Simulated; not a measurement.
Start of a relaxation of arsenene on arsenene on arsenene (facing atoms over hollows or bridges; arsenene a predicted or substrate-bound sheet, here free):

```xyz
6
Lattice="3.5718 0.0000 0.0000 -1.7859 3.0933 0.0000 0.0000 0.0000 28.9000" Properties=species:S:1:pos:R:3 pbc="T T T"
As     0.0000     2.0622     9.0000
As     1.7859     1.0311    10.4000
As     0.0000     2.0622    13.7500
As     0.0000     0.0000    15.1500
As     0.0000     2.0622    18.5000
As     1.7859     1.0311    19.9000
```

The numbers are results of PBE+D3(BJ) (plane waves to 420 eV, PAW), not measurements. Scalar-relativistic, without spin–orbit coupling. Its k-point mesh 9×9×1, Fermi–Dirac width 0.01 eV. A dipole correction is on.

Held fixed: the whole cell; free forces relaxed under 0.012 eV/Å.

Problem. What does it relax into, and how much energy is released?

Solution. The energy falls by 0.103 eV, and the end has space group P3m1, which the start had and the run cannot lower; the largest move of an atom within the cell is 0.723 Å (As6).

```xyz
6
Lattice="3.5718 0.0000 0.0000 -1.7859 3.0933 0.0000 0.0000 0.0000 28.9000" Properties=species:S:1:pos:R:3 pbc="T T T"
As     0.0000     2.0622     9.7147
As     1.7859     1.0311    11.1081
As     0.0000     2.0622    13.7644
As     0.0000     0.0000    15.1470
As     0.0000     2.0622    17.7886
As     1.7859     1.0311    19.1773
```
